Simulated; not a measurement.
The starting structures come from a database of crystals and need not be the phases stable at ambient conditions.

Input:

```
Ge3N4
1.0
    5.87722     0.00000     0.00000
   -2.93861     5.08983     0.00000
    2.93861     1.69661     4.79873
Ge N
6 8
Direct
  0.75000   0.37500   0.87500
  0.25000   0.37500   0.37500
  0.75000   0.37500   0.37500
  0.25000   0.87500   0.37500
  0.00000   0.00000   0.00000
  0.50000   0.75000   0.75000
  0.76632   0.14948   0.61684
  0.26632   0.13316   0.60052
  0.76632   0.61684   0.61684
  0.26632   0.13316   0.13316
  0.23368   0.61684   0.61684
  0.73368   0.13316   0.13316
  0.23368   0.61684   0.14948
  0.73368   0.60052   0.13316
```

Space group of this cell: Fd-3m. The cell is taken as given; by PBEsol its mean pressure is -6.4 GPa.

The numbers are results of PBEsol (plane waves, PAW), not measurements.

The current runs along the normal of the first two printed vectors; no spin-orbit coupling. Scaled by the factor s: the length along the current (ions clamped). Meshes 8×8×8 and 6×6 across the current in all rows.

```csv
s,mean pressure (GPa),band gap (eV)
0.97,0.5,1.79
1.00,-6.4,1.87
1.03,-12.0,?
```

Problem. Take the slope of the band gap against ln s from the two given rows, extrapolate to s = 1.03, and say what the run there gives.

Solution. Slope = (1.79 − 1.87) / ln 0.97 = 2.63 eV. The line gives 1.87 + (2.63) × ln 1.03 = 1.95 eV. The run gives 1.33 eV, 0.62 eV under the line, 796 % of the predicted step.
